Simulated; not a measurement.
# TiAl3 under a change: Al → Hf

Base system: TiAl$_{3}$ (space group I4/mmm, No. 139; a = 3.8159 Å, c = 8.5506 Å).

Now apply this change: Hf takes the place of Al on all its sites, then cell and atoms are relaxed.

Method: PBEsol, PAW, cutoff 420 eV, spin-orbit coupling left out, earlier PAW set. Γ-centred 15×15×15 mesh, Fermi–Dirac width 0.05 eV, for the changed cell.

| quantity | base | changed | shift |
|---|---|---|---|
| volume per atom | 15.56 Å³ | 20.35 Å³ | +4.79 Å³ |
| density | 3.44 g/cm³ | 11.90 g/cm³ | +8.46 g/cm³ |
| c/a ratio | 2.241 | 2.001 | -0.240 |
| band gap | zero | zero | – |

Whether these cells are dynamically stable was not tested. As relaxed here, Hf3Ti is a hypothetical phase, not in the database extracts checked. The final runs are not spin-polarised.
